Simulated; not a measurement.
Run on SnS (Cmcm, 4 atoms in the cell): self-consistent single point.

Level of theory: PBE0 (plane waves, PAW).

```
CELL_PARAMETERS angstrom
      2.02579    -5.84209     0.00000
      2.02579     5.84209     0.00000
      0.00000     0.00000     4.05146
ATOMIC_POSITIONS crystal
  Sn 0.87178 0.12822 0.75000
  Sn 0.12822 0.87178 0.25000
  S  0.65387 0.34613 0.75000
  S  0.34613 0.65387 0.25000
```

Reference input (self-consistent single point, DFT, PBE0, plane waves, default PAW files made with PBE): basis.ecutwfc = 420 eV; kpoints.mp_grid.grid = 5 5 4; kpoints.mp_grid.shift = 0.5 0.5 0.5; hamiltonian.xc = pbe0; hamiltonian.pseudopotentials = {kind: paw} (the program's default PAW files); scf.occupations.method = gaussian; scf.occupations.width = 0.01 eV. This run's input differs from it in these lines:

```diff
@@ -25,2 +25,3 @@
     width: 0.01
+  algorithm: direct_min
 output:
```

Log, with long lists cut:

```
Error: scf.algorithm: direct_min / scf.convergence.dm_fallback with hamiltonian.xc: <hybrid> without scf.eigensolver.kind.support_functions — direct minimisation on plane waves has no term of exact exchange; use an LDA or a GGA, or take scf.algorithm: direct_min and scf.convergence.dm_fallback out of the deck
```

The program stopped before any SCF iteration. 

The starting cell comes from a database of computed structures (which also holds hypothetical and non-ambient phases and stackings), without a prior relaxation at this level. Its lattice was rescaled by a random factor within 2.5 % of one.

Keys are those of the program.
